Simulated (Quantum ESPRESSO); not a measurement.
A user runs Quantum ESPRESSO on MgW₄O₁₂ (Im-3, 17 atoms in the cell) and asks whether the run is sound. The aim is a self-consistent single point with DFT, PBEsol+U, plane waves, GBRV 1.5 ultrasoft (PBESOL) pseudopotentials.

Cell that was meant: a = 6.6579 Å, b = 6.6579 Å, c = 6.6579 Å, α = 109.47°, β = 109.47°, γ = 109.47°.

Part of the input:

```fortran
    occupations = 'smearing'
    smearing = 'fd'
    degauss = 0.0099958
/
&ELECTRONS
    conv_thr = 1e-10
    mixing_beta = 0.3
[...]
  -7.2640070676     7.2640070676     7.2640070676
   7.2640070676    -7.2640070676     7.2640070676
   7.2640070676     7.2640070676    -7.2640070676
```

The program printed (abridged):

```
     Message from routine setup:
     using ibrav=0 with symmetry is DISCOURAGED, use correct ibrav instead
     G-vector sticks info
   [... lines left out ...]
        k(    6) = (   0.0000000   0.0000000   0.4330127), wk =   0.1875000
        k(    7) = (  -0.8660254  -0.2165064  -0.2165064), wk =   0.3750000
        k(    8) = (  -0.8660254  -0.8660254  -0.8660254), wk =   0.0312500

     Dense  grid:   148421 G-vectors     FFT dimensions: (  72,  72,  72)

     Smooth grid:    52661 G-vectors     FFT dimensions: (  54,  54,  54)

     Initial potential from superposition of free atoms

     starting charge     137.2985, renormalised to     138.0000

     negative rho (up, down):  2.611E-01 0.000E+00
     Self-consistent Calculation

     iteration #  1     ecut=    40.00 Ry     beta= 0.30

     negative rho (up, down):  2.596E-01 0.000E+00

     total energy              =   -1147.71959586 Ry
     estimated scf accuracy    <       6.25659732 Ry

     iteration #  2     ecut=    40.00 Ry     beta= 0.30

     negative rho (up, down):  2.625E-01 0.000E+00

     total energy              =   -1148.92001131 Ry
     estimated scf accuracy    <       0.13881490 Ry

     iteration #  3     ecut=    40.00 Ry     beta= 0.30

     negative rho (up, down):  2.649E-01 0.000E+00

     total energy              =   -1148.92836676 Ry
     estimated scf accuracy    <       0.07237873 Ry

   [... 8 blocks of this kind left out ...]

     iteration # 12     ecut=    40.00 Ry     beta= 0.30

     negative rho (up, down):  2.672E-01 0.000E+00

     total energy              =   -1148.94129834 Ry
     estimated scf accuracy    <          2.1E-10 Ry

     iteration # 13     ecut=    40.00 Ry     beta= 0.30

     negative rho (up, down):  2.672E-01 0.000E+00
     End of self-consistent calculation

     the Fermi energy is     8.4575 ev

!    total energy              =   -1148.94129843 Ry
     estimated scf accuracy    <          3.4E-11 Ry
     smearing contrib. (-TS)   =      -0.01552944 Ry
     internal energy E=F+TS    =   -1148.92576899 Ry

     convergence has been achieved in  13 iterations

     negative rho (up, down):  2.672E-01 0.000E+00

     Forces acting on atoms (cartesian axes, Ry/au):

     atom    1 type  1   force =    -0.00000000    0.00000000    0.00000000
     atom    2 type  2   force =     0.00000000    0.00000000    0.00000000
     atom    3 type  2   force =     0.00000000    0.00000000    0.00000000
     atom    4 type  2   force =    -0.00000000   -0.00000000    0.00000000
   [... lines left out ...]
     Total force =     0.043442     Total SCF correction =     0.000010
   [... lines left out ...]

     negative rho (up, down):  2.672E-01 0.000E+00
          total   stress  (Ry/bohr**3)                   (kbar)     P=     -118.87
  -0.00080803  -0.00000000  -0.00000000         -118.87       -0.00       -0.00
   0.00000000  -0.00080803  -0.00000000            0.00     -118.87       -0.00
  -0.00000000  -0.00000000  -0.00080803           -0.00       -0.00     -118.87

   JOB DONE.
```

### Question
Is anything amiss in this input, and did it matter?

### Answer
The run is not sound. Two things are missing: the Hubbard term of the aim (U on W 5d) and spin polarisation. With both on, the cell takes a spin moment; whether it would do so in plain PBEsol, without U, was not tested. A run without spin cannot form moments, so any exchange energy of the magnetic state is missed. To fix it, add the Hubbard term, switch spin polarisation on and give starting moments. The run converged in 13 iterations without an error; against the sound input the pressure goes from -9.43 to -11.89 GPa, the largest force goes from 0.217 to 0.322 eV/Å and the net moment of 0.12 μB/atom is absent without spin. These shifts come from the missing U and the missing spin together, and the two runs cannot tell them apart.

An input that runs soundly differs in these lines (not the only fix; some lines may just follow from the change or write a value another way):
```diff
+    nspin = 2
+    starting_magnetization(2) = 0.071
+HUBBARD {ortho-atomic}
+U W-5d 6.2
```

With that input, the run converged in 21 iterations: free energy E − TS -15603.4091 eV; Fermi level (on the code's own zero) 8.69 eV; pressure -9.43 GPa; largest force (vector length) 0.217 eV/Å; size of the cell's spin moment 1.99 μB (DFT, PBEsol+U, plane waves, GBRV 1.5 ultrasoft (PBESOL) pseudopotentials).

On the sound input: the starting cell comes from a database of computed structures (which also holds hypothetical and non-ambient phases and stackings), without a prior relaxation at this level. Its lattice was rescaled by a random factor within 2.5 % of one. The magnetic order is the one reached from the typed start; others were not searched systematically. With U or open f shells several self-consistent states can exist. With a pressure of about -9 GPa the cell is away from its equilibrium volume at this level.
